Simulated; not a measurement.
**FeSbO4: magnetic orders**

The reference is FeSbO$_{4}$ (space group Cmmm, No. 65; a = 6.4715 Å, b = 6.7186 Å, c = 3.1030 Å; ferromagnetic; a cell from a computed database, its experimental status unchecked).

Each order is relaxed in cell and atoms; arrows give the starting signs on the magnetic atoms, and q is in reciprocal vectors of the primitive cell (6 atoms), not of the conventional one.

Level of theory: PBEsol+U (U_eff on d states: Fe 5.30 eV) (PAW, no spin-orbit coupling).

Notes on the quantities. energy relative to the base: σ→0; the non-magnetic row to 0.01 eV only, as its k-mesh is denser.

| case | energy relative to the base | shortest interatomic distance | band gap |
|---|---|---|---|
| base | 0.00 eV/atom | 1.963 Å | 1.10 eV |
| non-magnetic | +0.36 eV/atom | 1.927 Å | (withheld) |
| ↑↓ start, q = (0, 1/2, 0), 12 atoms | (withheld) | 1.963 Å | 1.29 eV |
| ↑↓ start, q = (0, 0, 1/2), 12 atoms | -7 meV/atom | 1.966 Å | 1.61 eV |
| ↑↓ start, q = (1/2, 1/2, 0), 12 atoms | -3 meV/atom | 1.963 Å | 1.30 eV |
| ↑↓ start, q = (0, 1/2, 1/2), 12 atoms | -8 meV/atom | 1.966 Å | 1.66 eV |
| ↑↓ start, q = (1/2, 1/2, 1/2), 12 atoms | -5 meV/atom | 1.966 Å | 1.64 eV |

**Question.** Complete the table.

**Answer.** 
- non-magnetic, band gap: zero
- ↑↓ start, q = (0, 1/2, 0), 12 atoms, energy relative to the base: -4 meV/atom

Other magnetic orders, which the real material may have, were not ruled out. With Sb present, leaving out spin-orbit coupling can change the band edges. No phonon test of stability was made. The gap of the ferromagnetic base joins edges of opposite spin (a spin-flip gap); in the ↑↓ orders both spins have the same bands. Spin-polarised in the final run: base, ↑↓ start, q = (0, 1/2, 0), 12 atoms, ↑↓ start, q = (0, 0, 1/2), 12 atoms, ↑↓ start, q = (1/2, 1/2, 0), 12 atoms, ↑↓ start, q = (0, 1/2, 1/2), 12 atoms and ↑↓ start, q = (1/2, 1/2, 1/2), 12 atoms; the other runs are not. The U values are a database's picks, fitted on other projectors than the ortho-atomic ones used here.
